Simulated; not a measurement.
The reference is an 8-atom supercell of GaP in the zinc blende structure (space group F-43m, No. 216) at its relaxed geometry.

```xyz
8
Lattice="-5.4390 0.0000 0.0000 0.0000 0.0000 5.4390 0.0000 5.4390 0.0000" Properties=species:S:1:pos:R:3 pbc="T T T"
P     -1.3597     4.0792     4.0792
P     -4.0792     1.3597     4.0792
P     -4.0792     4.0792     1.3597
P     -1.3597     1.3597     1.3597
Ga     0.0000     0.0000     0.0000
Ga    -2.7195     2.7195     0.0000
Ga    -2.7195     0.0000     2.7195
Ga     0.0000     2.7195     2.7195
```

Method: PBEsol, no spin-orbit coupling, earlier PAW set.

For the base:

The pressure comes out as 0.0 GPa.

One thing is altered: one Ga atom is replaced by P, atoms relaxed at fixed cell, starting from a slightly rattled geometry.

Tabulated Pauling electronegativity and covalent radius: Ga 1.81, 1.22 Å; P 2.19, 1.07 Å.

Question: How does this affect the largest displacement of a host atom from its site in the perfect cell?

Answer: The largest displacement of a host atom from its site in the perfect cell amounts to 0.01 Å.

Question: What happens to the pressure?

Answer: The pressure remains 0.0 GPa.

The cell is small, so the values are those of an ordered compound at a high defect concentration; dilute-limit values will differ. A case with no gap was solved on a k-mesh chosen for an insulator, which is coarse for it. Starting moments died away, wholly or in part, for P on a Ga site (antisite); another magnetic solution may exist. The defect cell is spin-polarised and ends with 0.0 μB.
